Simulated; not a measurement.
**Hypothetical P4/nmm Re2B, response to strain**

Start from Re₂B (space group P4/nmm, No. 129; a hypothetical phase, not in the database extracts checked).

```xyz
6
Lattice="3.5126 0.0000 0.0000 0.0000 3.5126 0.0000 0.0000 0.0000 5.9405" Properties=species:S:1:pos:R:3 pbc="T T T"
Re     0.0000     0.0000     0.0000
Re     1.7563     1.7563     0.0000
Re     1.7563     0.0000     2.0792
Re     0.0000     1.7563     3.8613
B      1.7563     0.0000     4.2298
B      0.0000     1.7563     1.7106
```

Cartesian axes are those of the cell as printed.

Strains are applied to the cell and any free atomic positions relax; under biaxial strain the out-of-plane vector relaxes too.

Method: PBE-D3(BJ), no spin-orbit coupling.

Notes on the quantities. pressure: mean of the normal stresses, compression positive.

```json
[
 {"case": "base", "pressure": "0.0 GPa", "shortest interatomic distance": "2.151 Å"},
 {"case": "biaxial strain −0.61 %, plane normal [001], relaxed out of plane", "pressure": "2.5 GPa", "shortest interatomic distance": "2.153 Å"},
 {"case": "biaxial strain −0.22 %, plane normal [001], relaxed out of plane", "pressure": "[?]", "shortest interatomic distance": "2.151 Å"},
 {"case": "isotropic strain +1.16 %", "pressure": "-10.8 GPa", "shortest interatomic distance": "2.178 Å"},
 {"case": "uniaxial strain ε_yy = −5.46 %", "pressure": "20.5 GPa", "shortest interatomic distance": "2.121 Å"}
]
```

### Question
What belongs in the blanks?

### Answer

- biaxial strain −0.22 %, plane normal [001], relaxed out of plane, pressure: 0.9 GPa

Without a gap, meshes like the base's 13×13×8 leave anisotropic stresses uncertain by several tenths of a GPa, and small strain energies with them. No phonon test of stability was made. Under the uniaxial strain the compressive stress is larger along x (28.5 GPa) than along the shortened y (19.0 GPa), which drives the cell further from square: the tetragonal phase is probably held only by its symmetry and unstable to an orthorhombic distortion. The final runs are not spin-polarised. The D3 term's C6 switches between coordination references near this geometry, which can add small steps to energies.
